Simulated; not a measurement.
AlP (R3m), the program with PBEsol with spin-orbit coupling, rigid bands: Condition of this run: uniaxial stress along [111] of -1 GPa (compression positive) (the target of the relaxation). band gap 1.41 eV, N_c = 1.66e19 cm⁻³ and N_v = 3.48e19 cm⁻³ at 300 K, conductivity masses of 0.334 mₑ (electrons) and 0.655 mₑ (holes). Take k_BT = 0.02585 eV.

### Question
A film of it is 5 nm thick. Estimate the confinement energies in an infinite well.

### Answer
ħ²π²/(2m t²) = 0.376 eV·nm²/(m/mₑ × t²) gives 45.0 meV for electrons and 23.0 meV for holes, so the gap would widen to about 1.48 eV. Finite barriers and nonparabolic bands lower this, and with several valleys or bands the heaviest mass along the normal sets the lowest level, not this average.

### Question
What built-in voltage has an abrupt junction with N_A = 1e17 and N_D = 1e18 cm⁻³, all dopants ionised?

### Answer
V_bi = E_g/e − (k_BT/e) ln(N_c N_v/(N_A N_D)) = 1.41 − 0.02585 × 8.66 = 1.19 V. It follows the computed gap one for one.

### Question
What thermal injection velocity √(2k_BT/πm) limits a ballistic channel?

### Answer
9.31e6 cm/s for electrons and 6.65e6 cm/s for holes, a ratio of √(m_h/m_e) = 1.40, for dilute carriers.

Rigid, parabolic bands with the computed gap; masses take one relaxation time for all states.
